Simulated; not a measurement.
Start from BeTe in the zinc blende structure (space group F-43m, No. 216).

```yaml
crystal:
  lattice:
    - [0.00000, 2.83183, 2.83183]
    - [2.83183, 0.00000, 2.83183]
    - [2.83183, 2.83183, 0.00000]
  atoms:
    - { symbol: Te, position: [0.75000, 0.75000, 0.75000] }
    - { symbol: Be, position: [0.00000, 0.00000, 0.00000] }
```

Cartesian axes are those of the cell as printed.

Calculations: PBE, no spin-orbit coupling.

Strains are applied to the cell and any free atomic positions relax; under biaxial strain the out-of-plane vector relaxes too.

One change was made to it. Results:

| quantity | base | after |
|---|---|---|
| pressure (mean of the normal stresses, compression positive) | 0.00 GPa | -0.92 GPa |
| band gap | 2.03 eV | 1.89 eV |

Which of these changes matches the shifts?
A. uniaxial strain ε_zz = +5.20 %
B. biaxial strain +1.38 %, plane normal [001], relaxed out of plane
C. biaxial strain −2.63 %, plane normal [001], relaxed out of plane
D. uniaxial strain ε_zz = +2.83 %
E. biaxial strain −0.36 %, plane normal [001], relaxed out of plane

B, biaxial strain +1.38 %, plane normal [001], relaxed out of plane. For comparison, the band gap in the other runs: biaxial strain −0.36 %, plane normal [001], relaxed out of plane gives 1.99 eV; uniaxial strain ε_zz = +5.20 % gives 1.95 eV; biaxial strain −2.63 %, plane normal [001], relaxed out of plane gives 1.75 eV; uniaxial strain ε_zz = +2.83 % gives 1.98 eV.

Spin-orbit coupling, missing from the scalar runs, can matter with Te. Whether these cells are dynamically stable was not tested.
